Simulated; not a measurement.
Reference: AlN (F-43m), PBE with spin-orbit coupling, rigid bands (plane waves, PAW); axes and stresses refer to this cell.

```yaml
crystal:
  lattice:
    - [0.00000, 2.18887, 2.18887]
    - [2.18887, 0.00000, 2.18887]
    - [2.18887, 2.18887, 0.00000]
  atoms:
    - { symbol: Al, position: [0.00000, 0.00000, 0.00000] }
    - { symbol: N, position: [0.25000, 0.25000, 0.25000] }
```

* **electron conductivity mass**: 0.38 mₑ
* **band gap**: 3.32 eV
* **hole conductivity mass**: 1.46 mₑ

Change: biaxial stress in (001) of 4.5 GPa (compression positive). What happens to electron conductivity mass, band gap, hole conductivity mass?

electron conductivity mass moves little, to 0.38 mₑ; band gap moves little, to 3.23 eV; hole conductivity mass shrinks to 1.23 mₑ.

Masses are for dilute carriers at 300 K, harmonic means over directions unless an axis is named. Stresses and pressures are the targets of the relaxation.  The structure type is held under load, also where the real crystal would transform.

AlN (F-43m) is not the form stable at room temperature and pressure; it is a metastable, high-pressure, high- or low-temperature or hypothetical form.
